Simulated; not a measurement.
TiAl3 (I4/mmm, No. 139), treated with r²SCAN (plane waves, PAW).

Settings: plane-wave cutoff 600 eV, 24×24×24 k mesh, Fermi–Dirac smearing of 0.036 eV (width chosen automatically), no spin polarisation, scalar-relativistic PAW data made under PBE.

Computed at the level's own relaxed cell.

```yaml
crystal:
  lattice:
    - [-1.91208, 1.91208, 4.28060]
    - [1.91208, -1.91208, 4.28060]
    - [1.91208, 1.91208, -4.28060]
  atoms:
    - { symbol: Ti, position: [0.00000, 0.00000, 0.00000] }
    - { symbol: Al, position: [0.50000, 0.50000, 0.00000] }
    - { symbol: Al, position: [0.75000, 0.25000, 0.50000] }
    - { symbol: Al, position: [0.25000, 0.75000, 0.50000] }
```

**Question.** Give the elastic tensor (Voigt notation, GPa, ions relaxed, in the Cartesian axes of the cell as printed).

**Answer.** 
```
  209.8    92.7    48.5     0.0     0.0     0.0
   92.7   209.8    48.5     0.0     0.0     0.0
   48.5    48.5   239.3     0.0     0.0     0.0
    0.0     0.0     0.0   106.3     0.0     0.0
    0.0     0.0     0.0     0.0   106.3     0.0
    0.0     0.0     0.0     0.0     0.0   141.7
```

Static lattice: no zero-point or thermal effects.

The program is an electronic-structure code.
